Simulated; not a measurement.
Ge on the Al site + N vacancy (Ge_Al+V_N) in wurtzite AlN: one set of geometries, relaxed with PBE, evaluated (PAW, plane waves to 420 eV, 500 eV under r2SCAN) with PBE, r2SCAN.

Details: 96-site cell; 2×2×2 shifted k-points; start: the Al site; N 1.90 Å away; charged states image-corrected; total moment 1 μB at charges +1 and −1; not converged in cell size; relaxed from one start, so a lower configuration may exist; flagged in the runs: a host whose relaxation on this sampling wasn't shown to rest.

```json
[
 {"quantity": "host gap (eV)", "PBE": "4.03", "r2SCAN": "4.67"},
 {"quantity": "ε(+2/+1) above the VBM (eV)", "PBE": "2.03", "r2SCAN": "2.32"},
 {"quantity": "largest moment on one atom at charge +1 (μB)", "PBE": "0.08", "r2SCAN": "0.09"},
 {"quantity": "largest moment on one atom at charge −1 (μB)", "PBE": "0.04", "r2SCAN": "0.05"}
]
```

PBE narrows the gap by 0.64 eV against r2SCAN, the highest level run, and puts ε(+2/+1) about 0.3 eV closer to the valence-band maximum.

The program is an electronic-structure code.
